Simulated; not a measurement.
Start of a relaxation of Pb-slab (4 atomic planes):

```xyz
4
Lattice="3.5072 0.0000 0.0000 -1.7536 3.0374 0.0000 0.0000 0.0000 26.5910" Properties=species:S:1:pos:R:3 pbc="T T T"
Pb     0.0000     0.0000     9.0000
Pb     0.0000     2.0249    11.8637
Pb     1.7536     1.0125    14.7273
Pb     0.0000     0.0000    17.5910
```

Calculation: PBE+D3(BJ) (plane waves to 420 eV, PAW). Spin–orbit coupling is left out. Its k-point mesh 15×15×1, Fermi–Dirac width 0.05 eV.

Held fixed: cell quantities c, alpha, beta; free forces relaxed under 0.01 eV/Å.

Q: What does it relax into, and how much energy is released?

A: The energy falls by 0.022 eV, and the end has space group P-3m1, which the start had and the run cannot lower.

```xyz
4
Lattice="3.4704 0.0000 0.0000 -1.7352 3.0054 0.0000 0.0000 0.0000 26.5910" Properties=species:S:1:pos:R:3 pbc="T T T"
Pb     0.0000     0.0000     9.0318
Pb     0.0000     2.0036    11.8294
Pb     1.7352     1.0018    14.7616
Pb     0.0000     0.0000    17.5592
```
